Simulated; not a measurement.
L1₀ (CuAu-type) FePt, treated with r²SCAN-D4 (PAW).

Run with plane-wave cutoff 560 eV, 20×20×16 k mesh (along the axes of the cell as run), Fermi–Dirac smearing 0.05 eV, spin-polarised with parallel moments, scalar-relativistic PAW data made under PBE.

The volume is varied about its equilibrium value, where c/a is 1.365 in the primitive tetragonal cell of 2 atoms (not the four-atom, face-centred cell, whose a is √2 times longer).

Shape and atoms are relaxed at each volume.

| V (Å³/atom) | P (GPa) | moment (μB per cell of 2 atoms) |
|---|---|---|
| 13.250 | 10.06 | 3.50 |
| 13.526 | 4.74 | 3.52 |
| 13.802 | -0.01 | 3.55 |
| 14.078 | -4.22 | 3.57 |
| 14.354 | -7.95 | 3.60 |
